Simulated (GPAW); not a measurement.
**GPAW run on Al4C3 (R-3m, 7 atoms in the cell): self-consistent single point**

Method: PBEsol, GPAW PAW datasets PBEsol (made by gpaw-setup) (plane waves; GPAW 25.7.0).

The input file:

```python
from ase import Atoms
from ase.units import GPa
from gpaw import GPAW, PW

atoms = Atoms(['Al', 'Al', 'C', 'C', 'Al', 'Al', 'C'],
              cell=[[1.664500, 0.961000, 8.326667],
                    [-1.664500, 0.961000, 8.326667],
                    [0.000000, -1.921999, 8.326667]],
              positions=[[0.000000, 0.000000, 3.197440],
                         [0.000000, 0.000001, 21.782561],
                         [0.000000, 0.000000, 5.420660],
                         [0.000000, 0.000001, 19.559341],
                         [-0.000000, 0.000000, 7.319140],
                         [0.000000, 0.000001, 17.660861],
                         [0.000000, 0.000000, 0.000000]],
              pbc=True)

calc = GPAW(mode=PW(900),
            xc='PBEsol',
            kpts={'size': (8, 8, 8), 'gamma': True},
            occupations={'name': 'methfessel-paxton', 'width': 0.05, 'order': 0},
            nbands=-13,
            symmetry={'symmorphic': False, 'tolerance': 0.0005},
            maxiter=120,
            txt='-')

atoms.calc = calc

energy = atoms.get_potential_energy()
print('Energy (eV):', round(energy, 6))
forces = atoms.get_forces()
print('Forces (eV/Ang):')
print(forces.round(5))
stress = atoms.get_stress()
print('Stress (GPa, Voigt):', (stress / GPa).round(4))
```

The program printed (abridged):

```
Input parameters:
  kpts: {gamma: True,
         size: (8, 8, 8)}
  maxiter: 120
  mode: {ecut: 900.0000000000001,
         name: pw}
  nbands: -13
  occupations: {name: methfessel-paxton,
                order: 0,
                width: 0.05}
  symmetry: {symmorphic: False,
             tolerance: 0.0005}
  xc: PBEsol

species:
  Al:
    name: Aluminium
    Z: 13.0
    valence: 3
    core: 10
    charge: 0.0
    file: Al.PBEsol.gz

    # Using partial waves for Al as LCAO basis

  C:
    name: Carbon
    Z: 6.0
    valence: 4
    core: 2
    charge: 0.0
    file: C.PBEsol.gz

    # Using partial waves for C as LCAO basis

Reference energy: -29429.396803  # eV

Spin-paired calculation

Convergence criteria:
 Maximum [total energy] change in last 3 cyles: 0.0005 eV / valence electron
 Maximum integral of absolute [dens]ity change: 0.0001 electrons / valence electron
 Maximum integral of absolute [eigenst]ate change: 4e-08 eV^2 / valence electron
 Maximum number of scf [iter]ations: 120

Symmetries present (total): 12
Symmetries with fractional translations: 0
512 k-points: 8 x 8 x 8 Monkhorst-Pack grid + [1/16,1/16,1/16]
65 k-points in the irreducible part of the Brillouin zone
       k-points in crystal coordinates                weights
   0:     0.00000000    0.00000000    0.00000000          1/512
   1:     0.12500000    0.00000000   -0.12500000          6/512
   2:     0.12500000    0.00000000    0.00000000          6/512
   [... 7 lines left out ...]
          ...
  64:     0.50000000    0.50000000    0.50000000          1/512

Wave functions: Plane wave expansion
  Cutoff energy: 900.000 eV
  Number of coefficients (min, max): 4870, 4925
  Pulay-stress correction: 0.000000 eV/Ang^3 (de/decut=0.000000)

Occupation numbers: Methfessel-Paxton:
  width: 0.0500  # eV
  order: 0

Eigensolver

Densities:
  Coarse grid: 60*60*60 grid
  Fine grid: 120*120*120 grid
  Total Charge: 0.000000

Density mixing:
  Method: separate
  Backend: pulay
  Linear mixing parameter: 0.05
  old densities: 5
  Damping of long wavelength oscillations: 50

Hamiltonian:
  XC and Coulomb potentials evaluated on a 120*120*120 grid
  External potential:
    NoExternalPotential

XC parameters: PBEsol with 2 nearest neighbor stencil

Number of atoms: 7
Number of atomic orbitals: 28
Number of bands in calculation: 25
Number of valence electrons: 24
Bands to converge: occupied

Density initialized from atomic densities
  25 bands from LCAO basis set

Atomic positions and initial magnetic moments

Positions:
   0 Al     0.000000    0.000000    3.197440    ( 0.0000,  0.0000,  0.0000)
   1 Al     0.000000    0.000001   21.782561    ( 0.0000,  0.0000,  0.0000)
   2 C      0.000000    0.000000    5.420660    ( 0.0000,  0.0000,  0.0000)
   3 C      0.000000    0.000001   19.559341    ( 0.0000,  0.0000,  0.0000)
   4 Al    -0.000000    0.000000    7.319140    ( 0.0000,  0.0000,  0.0000)
   5 Al     0.000000    0.000001   17.660861    ( 0.0000,  0.0000,  0.0000)
   6 C      0.000000    0.000000    0.000000    ( 0.0000,  0.0000,  0.0000)

Unit cell:
           periodic     x           y           z      points  spacing
  1. axis:    yes    1.664500    0.961000    8.326667    60     0.0477
  2. axis:    yes   -1.664500    0.961000    8.326667    60     0.0477
  3. axis:    yes    0.000000   -1.921999    8.326667    60     0.0477

  Lengths:   8.545611   8.545611   8.545611
  Angles:   22.463554  22.463554  22.463552

Effective grid spacing dv^(1/3) = 0.0718

     iter     time        total  log10-change:
                         energy   eigst   dens
iter:   1 --:--:--   -52.088875
iter:   2 --:--:--   -50.500497   -1.84  -0.52
iter:   3 --:--:--   -45.943155   -0.67  -0.57
iter:   4 --:--:--   -45.824567   -1.96  -1.02
iter:   5 --:--:--   -45.904336   -2.29  -1.16
iter:   6 --:--:--   -45.836822   -2.72  -1.36
iter:   7 --:--:--   -45.817730   -2.26  -1.63
iter:   8 --:--:--   -45.822902   -3.04  -2.33
iter:   9 --:--:--   -45.816513c  -3.36  -2.17
iter:  10 --:--:--   -45.816485c  -5.79  -2.74
iter:  11 --:--:--   -45.816483c  -5.46  -2.79
iter:  12 --:--:--   -45.816429c  -5.61  -2.95
iter:  13 --:--:--   -45.816383c  -5.26  -3.00
iter:  14 --:--:--   -45.816397c  -6.38  -3.18
iter:  15 --:--:--   -45.816395c  -6.40  -3.26
iter:  16 --:--:--   -45.816394c  -7.33  -3.80
iter:  17 --:--:--   -45.816393c  -7.37  -3.85
iter:  18 --:--:--   -45.816393c  -8.46c -3.88
iter:  19 --:--:--   -45.816393c  -7.91c -3.90
iter:  20 --:--:--   -45.816393c  -8.44c -3.98
iter:  21 --:--:--   -45.816392c  -8.06c -4.14c

Converged after 21 iterations.

Dipole moment: (-0.000000, 0.000000, 0.000000) |e|*Ang

Energy contributions relative to reference atoms: (reference = -29429.396803)

Kinetic:        +53.128744
Potential:      -40.872413
External:        +0.000000
XC:             -58.082071
Entropy (-ST):   -0.000000
Local:           +0.009347
SIC:             +0.000000
--------------------------
Free energy:    -45.816392
Extrapolated:   -45.816392

Showing only first 2 kpts
 Kpt  Band  Eigenvalues  Occupancy
  0    10      7.15137    2.00000
  0    11      7.15140    2.00000
  0    12     10.33840    0.00000
  0    13     11.24204    0.00000

  1    10      6.58189    2.00000
  1    11      6.64526    2.00000
  1    12     11.45304    0.00000
  1    13     11.59308    0.00000

Fermi level: 7.44819

Gap: 1.364 eV
Transition (v -> c):
  (s=0, k=0, n=11, [0.00, 0.00, 0.00]) -> (s=0, k=44, n=12, [0.50, 0.00, 0.00])
Direct/indirect transitions are different
Direct gap: 2.068 eV
Transition at: (s=0, k=44, n=11, [0.50, 0.00, 0.00])
Energy (eV): -45.816392

Forces in eV/Ang:
  0 Al    0.00000    0.00000    0.58730
  1 Al    0.00000   -0.00000   -0.58730
  2 C     0.00000   -0.00000   -0.22528
  3 C     0.00000    0.00000    0.22528
  4 Al    0.00000    0.00000    0.62496
  5 Al    0.00000   -0.00000   -0.62496
  6 C     0.00000    0.00000    0.00000

Stress tensor:
    -0.011879     0.000000    -0.000000
     0.000000    -0.011879     0.000000
    -0.000000     0.000000    -0.011138
Stress (GPa, Voigt): [-1.9032 -1.9032 -1.7845  0.     -0.      0.    ]
```

The run converged in 21 iterations. GPAW prints stress with tension positive.

At such cutoffs GPAW's stress carries a finite-basis (Pulay) error, which enters relaxed cells too; its log prints stress with tension positive.

The starting cell comes from a database of published, mostly measured structures (it also holds non-ambient and calculated ones), without a prior relaxation at this level. The log's line on a gap gives a spacing of levels on this mesh, which the program prints for metals too.

Cost on one core of a shared machine: roughly 10 min.
